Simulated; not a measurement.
The reference is Ag in the fcc (Cu type) structure (space group Fm-3m, No. 225; a = 4.001 Å; relaxed with 0.1 eV smearing).

Structures relaxed with Kohn–Sham DFT with the LDA functional, run with PAW and 420 eV plane waves, no spin-orbit coupling.

Base:

Simulated powder pattern, Cu Kα1, λ = 1.54056 Å (kinematic, ideal powder, no thermal factors, no anomalous dispersion; the 10 strongest lines at most, above 2 %, up to 2θ = 90°):

| 2θ (°) | I/Imax (%) | hkl |
|---|---|---|
| 38.96 | 100 | (111) |
| 45.29 | 48 | (200) |
| 65.99 | 29 | (220) |
| 79.37 | 34 | (311) |
| 83.66 | 10 | (222) |

Modification: the cell is scaled by 0.9800 in all directions, atoms relaxed at fixed cell.

After the change:

Simulated powder pattern, Cu Kα1, λ = 1.54056 Å (kinematic, ideal powder, no thermal factors, no anomalous dispersion; the 10 strongest lines at most, above 2 %, up to 2θ = 90°):

| 2θ (°) | I/Imax (%) | hkl |
|---|---|---|
| 39.79 | 100 | (111) |
| 46.27 | 48 | (200) |
| 67.51 | 29 | (220) |
| 81.32 | 34 | (311) |
| 85.77 | 10 | (222) |

The indices refer to the base's conventional cell; one index is shown for lines that coincide.

The changed cell is held under an imposed strain; the base is relaxed. Stability against distortions was not tested.
